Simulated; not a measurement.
The (100) surface of alpha tin in its 1x1 cell, outermost plane spacing 1.66 Å in the ideal cut

The numbers are results of PBE (plane waves to 420 eV, PAW), not measurements.

Set-up: 7 atoms, 10.0 Å thick at the start (thin: gaps and levels are the slab's own); mesh 8x8x1; 0.1 eV smearing; dipole correction on; all atoms relaxed; held to the start's symmetry, so lower structures may exist; no spin, no spin-orbit, no U.

```json
{
 "surface energy (mean of both faces)": "0.89 J/m^2",
 "surface_energy_before_relaxation": "0.89 J/m²",
 "work_function_of_the_top_face": "4.51 eV",
 "energy_released_by_relaxation": "0.004 eV",
 "cost": "about 5 core-minutes (a rough figure)"
}
```
